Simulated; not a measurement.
**Effect of two layers a cell, second shifted by a/√3 one way, start P-3m1 on Bi2Te3**

Consider Bi2Te3 in the Bi2Te3 type structure (space group R-3m, No. 166; a = 4.395 Å, c = 31.384 Å (hexagonal axes)).

Now apply this change: the layers are restacked (two layers a cell, second shifted by a/√3 one way, start P-3m1; a/√3 is a third of the long diagonal of a hexagonal layer's cell, and shifts in brackets are in units of the in-plane vectors) and relaxed.

All numbers come from DFT with r2SCAN+rVV10, PAW potentials and a 500 eV plane-wave cutoff, no spin-orbit coupling. Settings: 9×9×2 k-points, 0.05 eV Fermi–Dirac smearing, for the changed cell.

The volume per atom increases by 1.584 Å³ (34.99 Å³ → 36.58 Å³) and the density shrinks by 0.33 g/cm³, from 7.60 g/cm³ to 7.27 g/cm³. The band gap goes up by 0.16 eV to 0.84 eV and the gap character (in this cell's own zone, which can be folded) remains direct at Γ.

With Bi and Te present, leaving out spin-orbit coupling can change the band edges. No phonon test of stability was made. k-point labels follow each cell's own Brillouin zone.
